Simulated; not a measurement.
Start of a relaxation of tetragonal HfO2 (1 1 0) on alpha cristobalite (0 0 1) (film strained to the substrate, started from cuts of the bulks and a machine-learned relaxation; slabs Si8O14 and Hf8O20, which can lie off the formulas), prepared with a machine-learned potential:

```
CELL_PARAMETERS angstrom
      5.08305     0.00000    -0.02960
      0.00000     5.08305     0.10056
      1.96273     0.10345    25.93930
ATOMIC_POSITIONS crystal
  Si 0.17810 0.19981 0.16398
  Si 0.79261 0.71999 0.02518
  Si 0.69663 0.21514 0.09579
  Si 0.24023 0.69410 0.23263
  O  0.16180 0.41298 0.20992
  O  0.40020 0.29254 0.11909
  O  0.82557 0.45952 0.06216
  O  0.88710 0.16498 0.14314
  O  0.26622 0.91576 0.18697
  O  0.67320 0.94560 0.06378
  Si 0.09396 0.19022 0.44131
  Si 0.71588 0.75294 0.30200
  Si 0.62298 0.24232 0.37116
  Si 0.06438 0.69655 0.51153
  O  0.03101 0.43249 0.47971
  O  0.32876 0.27105 0.39826
  O  0.71258 0.53069 0.34782
  O  0.82709 0.13479 0.41198
  O  0.01605 0.78086 0.27663
  O  0.18582 0.92589 0.47182
  O  0.52219 0.66778 0.25811
  O  0.61962 0.03502 0.32428
  Hf 0.34139 0.37283 0.62413
  Hf 0.89048 0.86563 0.61613
  O  0.70453 0.50814 0.59472
  O  0.77715 0.81940 0.53659
  O  0.21888 0.64567 0.56420
  O  0.13520 0.13501 0.58105
  Hf 0.86273 0.38271 0.72910
  Hf 0.34476 0.86934 0.71418
  O  0.08307 0.62489 0.66599
  O  0.08208 0.12594 0.68106
  O  0.55443 0.53456 0.68968
  O  0.55354 0.02955 0.64433
  Hf 0.29245 0.39145 0.82933
  Hf 0.81360 0.87308 0.81809
  O  0.61423 0.55754 0.78918
  O  0.62900 0.04832 0.75233
  O  0.10837 0.63949 0.76645
  O  0.09338 0.13712 0.78377
  Hf 0.75890 0.37228 0.91724
  Hf 0.31809 0.90398 0.93743
  O  0.99118 0.59934 0.86423
  O  0.06537 0.09007 0.88425
  O  0.47978 0.63320 0.88647
  O  0.57589 0.13911 0.86103
  O  0.61452 0.61842 0.97877
  O  0.60624 0.09342 0.96514
  O  0.07733 0.79922 0.99703
  O  0.12850 0.30261 0.95052
```

Computed with PBE (plane waves to 420 eV, PAW). Scalar-relativistic, without spin–orbit coupling; the runs are not spin-polarised. Its k-point mesh 5×5×1, Fermi–Dirac width 0.05 eV.

Held fixed: cell quantities a, b, gamma; free forces relaxed under 0.04 eV/Å.

### Question
What does it relax into, and how much energy is released?

### Answer
The energy falls by 3.189 eV, and the end has space group P1.

```
CELL_PARAMETERS angstrom
      5.08298     0.00024    -0.03983
      0.00025     5.08220     0.13677
      1.91286     0.28032    26.34281
ATOMIC_POSITIONS crystal
  Si 0.18262 0.19200 0.16342
  Si 0.77217 0.72758 0.02609
  Si 0.70512 0.20212 0.09416
  Si 0.16937 0.67854 0.23293
  O  0.09056 0.43499 0.19898
  O  0.43989 0.28526 0.12770
  O  0.81189 0.45726 0.06007
  O  0.93697 0.11079 0.13095
  O  0.26158 0.93698 0.19848
  O  0.63009 0.94953 0.06153
  Si 0.08957 0.11663 0.44245
  Si 0.64436 0.66930 0.30254
  Si 0.60988 0.15520 0.37233
  Si 0.05509 0.60764 0.51244
  O  0.01658 0.33721 0.48403
  O  0.34397 0.21966 0.40733
  O  0.70670 0.41906 0.34020
  O  0.84055 0.06420 0.40899
  O  0.91336 0.75448 0.26977
  O  0.15335 0.83912 0.47193
  O  0.41239 0.58689 0.26685
  O  0.54457 0.91792 0.33580
  Hf 0.35237 0.34430 0.62272
  Hf 0.89702 0.80807 0.61581
  O  0.70772 0.49860 0.57891
  O  0.74574 0.70561 0.53716
  O  0.20992 0.60251 0.56368
  O  0.12105 0.10579 0.59177
  Hf 0.92142 0.41672 0.72938
  Hf 0.42668 0.86491 0.71294
  O  0.15524 0.64851 0.66475
  O  0.18007 0.17150 0.69361
  O  0.65877 0.57232 0.67875
  O  0.60426 0.04396 0.64131
  Hf 0.30716 0.48593 0.82873
  Hf 0.80301 0.93104 0.81758
  O  0.60934 0.63691 0.77874
  O  0.66632 0.11080 0.74789
  O  0.12334 0.70985 0.76553
  O  0.08400 0.21628 0.79784
  Hf 0.74660 0.42225 0.91752
  Hf 0.30322 0.87802 0.94112
  O  0.02979 0.72576 0.86728
  O  0.12956 0.24512 0.90383
  O  0.52214 0.70969 0.87980
  O  0.60915 0.23106 0.85204
  O  0.59172 0.64451 0.97892
  O  0.57257 0.13117 0.95440
  O  0.05029 0.84225 0.00076
  O  0.11797 0.42752 0.94799
```
